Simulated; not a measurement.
## Effective masses and thermopower of BeSe under load (space group Imm2)

Data:

```
BeSe
1.0
    0.01907     2.59951     2.56662
    2.59951     0.01907     2.56662
    2.61859     2.61859     0.00000
Be Se
1 1
Direct
  0.00072   0.00072   0.99928
  0.24928   0.24928   0.25072
```

The numbers are results of r2SCAN with spin-orbit coupling, rigid bands (plane waves, PAW), not measurements. Condition of this run: uniaxial stress along [110] of -2 GPa (compression positive) (the target of the relaxation). How the cell was made: cell and atoms relaxed with r2SCAN, then loaded as said.

```json
{
  "band_gap": "2.90 eV",
  "electron conductivity mass (300 K, dilute)": "0.29 (x), 0.29 (y), 0.78 (z) mₑ",
  "hole conductivity mass (300 K, dilute)": "0.58 mₑ",
  "effective density of states N_c (300 K)": "6.7e18 cm⁻³",
  "effective density of states N_v (300 K)": "1.1e19 cm⁻³",
  "density_of_states_mass_electrons": "0.41 mₑ",
  "density_of_states_mass_holes": "0.58 mₑ",
  "Seebeck coefficient, n-type 1e19 cm⁻³, 300 K": "-219 μV/K",
  "best n-type power factor at 300 K for τ = 10 fs (best axis; densities from 1e16 to 1e21 cm⁻³ tried, whether or not they can be reached)": "7.8 μW/(cm·K²) at 1e20 cm⁻³",
  "Seebeck coefficient, p-type 1e19 cm⁻³, 300 K": "267 μV/K",
  "best p-type power factor at 300 K for τ = 10 fs (best axis; densities from 1e16 to 1e21 cm⁻³ tried, whether or not they can be reached)": "7.4 μW/(cm·K²) at 3e20 cm⁻³"
}
```

Rigid bands; masses and Seebeck coefficients take one relaxation time τ for all states and one kind of carrier; polarons and phonon drag are left out.
